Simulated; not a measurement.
# CdI2, response to strain

The parent structure is CdI₂ in the CdI2 type structure (space group P-3m1, No. 164; a = 4.2422 Å, c = 6.8225 Å; layered, stacked along the Cartesian z axis).

Strains are applied to the cell and any free atomic positions relax.

Calculations: Kohn–Sham DFT with the PBE-D3(BJ) functional, run with PAW and 420 eV plane waves, scalar-relativistic without spin-orbit coupling.

Notes on the quantities. pressure: mean of the normal stresses, compression positive.

```tsv
isotropic strain (%)	pressure (GPa)
-3	2.3
-2.5	1.8
-2	1.4
-1.5	?
-1	0.6
-0.5	0.3
0	0.0
1.5	-0.7
3	-1.3
```

Question: Fit P = P₀ − Bδ + Cδ² with δ = (1 + ε)³ − 1 to the rows shown and predict the withheld row.

Answer: Least squares on the printed values gives P₀ = 0.0 GPa, B = 19.9 GPa (at held cell shape), C = 68.3 GPa (largest residual 0.1 GPa); this predicts 1.0 GPa, and the run gives 1.0 GPa, in agreement.

Stability against distortions was not tested.
